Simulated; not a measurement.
Electronic density of states of amorphous Si₁₆O₂₄C₁₂H₃₂, density 1.22 g/cm³, on a 2×2×2 Γ-centred mesh with a Gaussian width of 0.1 eV; energies count from the Fermi level, whose place inside the gap is arbitrary. Cell and mesh are small, so fine structure isn't converged. Calculation: PBE, scalar-relativistic without spin-orbit coupling (plane waves to 420 eV, PAW). Sampling: a 2×2×2 Γ-centred mesh; Fermi-Dirac width 0.02 eV; no spin polarisation. At PBE the levels at the empty edge of the gap are localised (band-tail or defect states), and the nearest spread-out levels lie 1.7 eV apart at the zone centre.

The cell was made by melting and quenching with the CHGNet potential and then relaxed with DFT. O atoms were pushed apart under 1.9 Å during the dynamics, to hinder bonds among them. The hot cell started wider than the set density and was brought back towards it in steps. It is the lowest in DFT energy of 2 quenches. It is a model cell: composition and starting density were chosen by hand, and all elements were melted together. No dispersion term was used. Its density started from a set value of 1.35 and ended at 1.22 g/cm³. The quench (nominally 500 K/ps over its main leg) was far faster than any real one, so the model tends to hold more defects than a real film. One small periodic cell is one sample of the glass; other quenches scatter about these values. Volume and shape were free in the relaxation.

```
E - EF (eV)  states/(eV atom)
-----------  ----------------
-12.00                   0.02
-11.90                   0.11
-11.80                   0.17
-11.70                   0.13
-11.60                   0.04
-11.50                   0.01
-11.40                   0.06
-11.30                   0.12
-11.20                   0.10
-11.10                   0.21
-11.00                   0.26
-10.90                   0.19
-10.80                   0.14
-10.70                   0.09
-10.60                   0.08
-10.50                   0.15
-10.40                   0.16
-10.30                   0.14
-10.20                   0.17
-10.10                   0.18
-10.00                   0.10
-9.90                    0.11
-9.80                    0.20
-9.70                    0.18
-9.60                    0.17
-9.50                    0.28
-9.40                    0.27
-9.30                    0.18
-9.20                    0.15
-9.10                    0.25
-9.00                    0.24
-8.90                    0.18
-8.80                    0.14
-8.70                    0.18
-8.60                    0.28
-8.50                    0.20
-8.40                    0.17
-8.30                    0.15
-8.20                    0.19
-8.10                    0.23
-8.00                    0.18
-7.90                    0.16
-7.80                    0.24
-7.70                    0.32
-7.60                    0.31
-7.50                    0.26
-7.40                    0.19
-7.30                    0.15
-7.20                    0.16
-7.10                    0.22
-7.00                    0.31
-6.90                    0.30
-6.80                    0.36
-6.70                    0.43
-6.60                    0.45
-6.50                    0.52
-6.40                    0.48
-6.30                    0.44
-6.20                    0.44
-6.10                    0.54
-6.00                    0.62
-5.90                    0.50
-5.80                    0.43
-5.70                    0.48
-5.60                    0.51
-5.50                    0.47
-5.40                    0.44
-5.30                    0.48
-5.20                    0.38
-5.10                    0.37
-5.00                    0.45
-4.90                    0.40
-4.80                    0.38
-4.70                    0.51
-4.60                    0.43
-4.50                    0.26
-4.40                    0.32
-4.30                    0.45
-4.20                    0.48
-4.10                    0.47
-4.00                    0.39
-3.90                    0.29
-3.80                    0.28
-3.70                    0.34
-3.60                    0.31
-3.50                    0.24
-3.40                    0.15
-3.30                    0.27
-3.20                    0.26
-3.10                    0.08
-3.00                    0.01
-2.90                    0.02
-2.80                    0.10
-2.70                    0.11
-2.60                    0.12
-2.50                    0.16
-2.40                    0.15
-2.30                    0.05
-2.20                    0.03
-2.10                    0.14
-2.00                    0.20
-1.90                    0.09
-1.80                    0.01
-1.70                    0.00
-1.60                    0.00
-1.50                    0.00
-1.40                    0.00
-1.30                    0.00
-1.20                    0.02
-1.10                    0.11
-1.00                    0.09
-0.90                    0.02
-0.80                    0.00
-0.70                    0.00
-0.60                    0.00
-0.50                    0.00
-0.40                    0.02
-0.30                    0.11
-0.20                    0.09
-0.10                    0.01
0.00                     0.00
0.10                     0.01
0.20                     0.09
0.30                     0.11
0.40                     0.02
0.50                     0.00
0.60                     0.00
0.70                     0.01
0.80                     0.07
0.90                     0.12
1.00                     0.04
1.10                     0.00
1.20                     0.00
1.30                     0.02
1.40                     0.09
1.50                     0.12
1.60                     0.11
1.70                     0.11
1.80                     0.02
1.90                     0.00
2.00                     0.00
2.10                     0.02
2.20                     0.11
2.30                     0.21
2.40                     0.18
2.50                     0.16
2.60                     0.18
2.70                     0.21
2.80                     0.24
2.90                     0.29
3.00                     0.29
3.10                     0.26
3.20                     0.27
3.30                     0.30
3.40                     0.30
3.50                     0.27
3.60                     0.26
3.70                     0.27
3.80                     0.29
3.90                     0.28
```

The level gap on this mesh is 0.51 eV; the broadening fills part of it in the curve.
